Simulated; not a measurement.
The starting structures come from a database of crystals and need not be the phases stable at ambient conditions.

By PBEsol, the system below comes out a metal.

Number of open channels of spin up (imposed ferromagnetic order) at the Fermi level over the two-dimensional zone of FeGe (P6/mmm, 6 atoms a cell, 14.8 Å³ an atom, -10 GPa at this level), current along the normal of (100), in fractions of the in-plane reciprocal vectors; no spin-orbit coupling.

Calculation: PBEsol (plane waves, PAW).

```
|9000095905505509590000|
|9000099505555505990000|
|9900099555555555990009|
|9900099555555555990009|
|5500099505555505990005|
|5550095505555505590055|
|5555095505555505590555|
|5555595509999905595555|
|9555599955999559995555|
|5955599955999559995559|
|9555599955999559995555|
|5555595509999905595555|
|5555095505555505590555|
|5550095505555505590055|
|5500099505555505990005|
|9900099555555555990009|
|9900099555555555990009|
|9000099505555505990000|
|9000095905505509590000|
|9000099900000009990000|
```
Scale: ten equal steps from 0 (start of '0') to 2 (end of '9'), in the order '0123456789'; x runs from -0.500 to 0.455, y from -0.500 (bottom) to 0.450 (top).

**Question.** The cell's area is 20.57 Å². Estimate the mean number of channels and the conductance per area of one spin.

**Answer.** Mean 0.99 channels, 28 % of the zone closed; G/A = 3.874 × 10⁻⁵ S × 0.99 / 20.57 Å² = 0.19 × 10¹⁵ S/m².
